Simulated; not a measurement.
Consider this model of amorphous Si₁₈B₈C₁₂N₂₆. The frame is taken from the quench, at a set temperature of 300 K (mean kinetic temperature of the stretch 403 K), run with the CHGNet potential and a short-range wall. N atoms were pushed apart under 1.9 Å during the dynamics, to hinder bonds among them. The volume is set by the preparation, not predicted. It is a model cell: composition and starting density were chosen by hand, and all elements were melted together. Levels lie close to the Fermi energy in this frame, and no moments were tried. The stretch lasted under a few ps.

```
B4C6N13Si9
1.0
    9.39974     0.00000     0.00000
    0.00000     9.39974     0.00000
    0.00000     0.00000     9.39974
Si B C N
18 8 12 26
Direct
  0.24902   0.64579   0.72052
  0.85251   0.30043   0.00387
  0.58874   0.38836   0.15495
  0.95187   0.63550   0.78615
  0.04189   0.35127   0.25735
  0.54812   0.41837   0.47438
  0.22984   0.97228   0.17540
  0.62345   0.64957   0.92723
  0.27756   0.30144   0.45696
  0.10142   0.21880   0.99115
  0.86612   0.10107   0.18484
  0.48120   0.83704   0.32827
  0.14012   0.12781   0.69967
  0.57534   0.13553   0.07686
  0.78917   0.53147   0.38437
  0.40565   0.65505   0.14099
  0.69969   0.62704   0.68942
  0.69305   0.89384   0.70485
  0.30343   0.25866   0.16133
  0.34955   0.61432   0.46612
  0.00190   0.17296   0.47141
  0.97936   0.65177   0.28573
  0.49094   0.92477   0.85988
  0.39253   0.01238   0.47260
  0.87351   0.04825   0.85315
  0.15587   0.39221   0.76644
  0.43091   0.17962   0.48146
  0.29365   0.98745   0.70116
  0.77033   0.83572   0.29587
  0.72801   0.24823   0.13193
  0.30357   0.74952   0.56948
  0.94594   0.07881   0.69545
  0.59914   0.01969   0.93083
  0.79939   0.50432   0.81351
  0.32733   0.90446   0.57319
  0.25676   0.72273   0.03109
  0.92954   0.10691   0.99322
  0.15629   0.80505   0.13413
  0.36022   0.97451   0.31318
  0.79240   0.37123   0.84110
  0.83579   0.74847   0.67977
  0.95602   0.50217   0.31838
  0.70161   0.51228   0.54652
  0.22280   0.34464   0.27223
  0.37511   0.46808   0.51115
  0.45050   0.26872   0.13501
  0.54407   0.24043   0.50212
  0.17309   0.26609   0.82347
  0.22283   0.13709   0.10548
  0.36074   0.98667   0.82045
  0.89174   0.12189   0.57627
  0.63498   0.44637   0.31321
  0.96102   0.19434   0.31936
  0.56451   0.78079   0.82608
  0.07828   0.74094   0.22430
  0.39865   0.66173   0.32358
  0.13884   0.21131   0.53363
  0.81857   0.95143   0.26296
  0.82519   0.71286   0.33097
  0.03025   0.36917   0.06669
  0.09519   0.51018   0.71491
  0.72432   0.00725   0.84419
  0.24600   0.70141   0.90127
  0.53506   0.53749   0.05705
```

The numbers are results of PBE, scalar-relativistic without spin-orbit coupling (plane waves to 420 eV, PAW), not measurements. Sampling: the zone centre alone; Fermi-Dirac width 0.02 eV; no spin polarisation. One k-point is coarse where levels lie close to the Fermi energy, as here: forces can move by some tenths of an eV/Å on a denser mesh.

Problem. What static pressure (without the ions' kinetic part) does the frame have on this sampling and cutoff?

Solution. 1.97 GPa

Problem. Give the DFT forces beside those of the CHGNet potential, and the mean absolute difference of the components.

Solution. 
```
atom     Fx     Fy     Fz  Fx CHGNet  Fy CHGNet  Fz CHGNet
----  -----  -----  -----  ---------  ---------  ---------
Si1   -0.72   0.33   3.02      -0.41       0.03       1.61
Si2    0.80   0.40  -2.67       1.09       0.42      -1.25
Si3    0.29   0.13  -0.24       0.05      -0.02      -0.16
Si4   -0.44   1.09   0.90      -0.29       0.30       0.01
Si5   -0.12   0.44  -2.08       0.00      -0.02      -1.03
Si6    2.92   1.52   0.11       1.49       0.41       0.07
Si7    2.33   1.60   1.87       0.85       0.49       1.07
Si8    0.99  -2.03   2.44       0.51      -1.65       1.22
Si9    0.12   1.65  -2.16       0.11       0.67      -1.07
Si10  -0.44  -1.94   0.43      -0.50      -0.70       0.69
Si11  -0.57   1.59   0.90      -0.06       1.46      -0.28
Si12   1.46  -1.17  -1.75       0.04      -0.42      -0.13
Si13   1.33  -1.32  -0.81       0.32      -0.97      -0.63
Si14   0.16   0.29  -0.31      -0.16       0.59       0.73
Si15  -3.37   0.69  -0.15      -1.57       0.37      -0.34
Si16   1.43  -0.02   0.23       0.70      -0.58      -0.17
Si17   0.64  -1.99  -1.86       0.01      -0.67      -0.60
Si18   0.18  -1.45  -1.85       0.11      -1.31      -0.13
B19   -0.17   0.00   2.16      -0.59       0.11       1.17
B20    0.18   2.82  -1.30       0.01       1.21       0.03
B21   -1.56  -0.09  -0.92      -1.35      -0.35      -0.04
B22   -0.11   1.94  -0.79      -0.87       0.49       0.04
B23   -0.25  -1.23   0.38       0.23      -0.40       0.32
B24   -0.81  -0.08  -2.21      -0.29       0.09      -1.66
B25   -2.08   0.23  -0.92       0.27       0.49      -0.44
B26   -1.09   2.21  -0.79      -0.49       1.13      -0.35
C27   -3.56  -3.08   0.05      -2.87      -2.23      -0.20
C28   -1.00   0.52   0.89      -0.48      -0.16       0.24
C29   -0.67  -1.13   1.03      -0.27      -0.76       0.26
C30   -1.28  -0.13  -0.20      -1.16      -0.79       0.36
C31    0.17  -0.85  -0.02       0.61       0.46      -0.59
C32    0.38   0.40   2.02      -0.61       0.20       0.53
C33    0.56   0.89  -0.96       2.02       0.36      -0.87
C34   -0.02  -0.05   1.22      -0.11      -0.62       0.63
C35    0.10  -1.40   0.41      -0.52      -1.25       1.23
C36   -0.58  -0.51   2.14      -0.25       0.11       1.54
C37    2.72   1.07  -0.48       0.88       0.31      -0.05
C38    0.65  -0.67  -1.71       0.37      -0.45      -0.90
N39   -0.84   0.57  -0.55      -0.11      -0.06      -0.24
N40    0.64  -0.73   1.65       0.16       0.47       0.63
N41   -0.45   1.10   0.22       0.18       0.43       0.25
N42    0.61  -0.67   0.92       0.09       0.13       0.50
N43   -1.12  -0.04  -0.08      -0.31       0.12      -0.04
N44    1.50  -0.53   1.52       1.14      -0.35       1.03
N45   -1.60  -0.99   0.08      -0.66       0.01      -0.21
N46    0.03  -1.15  -0.25       0.37      -0.67      -0.60
N47    4.55   0.51   1.00       2.73       1.06       0.73
N48    0.36  -2.58   1.49       0.21      -1.11       0.58
N49   -0.19   0.48  -1.28       0.02       0.07      -1.06
N50   -0.14  -0.29   0.42      -0.37      -0.27      -0.58
N51    0.24  -0.87  -0.51       1.19      -0.26      -0.06
N52    0.45   1.06   1.54       0.52       0.95       1.03
N53    1.02   0.37   0.66       0.60       0.30       0.69
N54   -1.83   2.44  -0.39      -0.91       1.69      -1.15
N55   -1.34  -1.72   1.15      -0.06      -0.37       0.07
N56   -0.38   0.19   1.45       0.10       0.47      -0.15
N57   -0.82   0.70  -0.37      -0.15       0.37      -0.17
N58   -0.10   0.32  -0.64      -0.21       0.30       0.01
N59    0.32  -1.33  -0.33       0.50      -1.42       0.12
N60   -1.76  -0.30   0.62      -0.83      -0.33      -0.11
N61    1.76   1.84  -0.57       0.45       1.14      -0.19
N62    1.39   0.63   1.91      -1.03       0.16       0.89
N63   -0.81  -0.84  -4.58      -0.27      -0.34      -2.15
N64   -0.08   1.14  -1.14      -0.18       1.16      -0.65
```
(forces in eV/Å)
Mean absolute difference 0.641 eV/Å against an r.m.s. DFT component of 1.31 eV/Å.
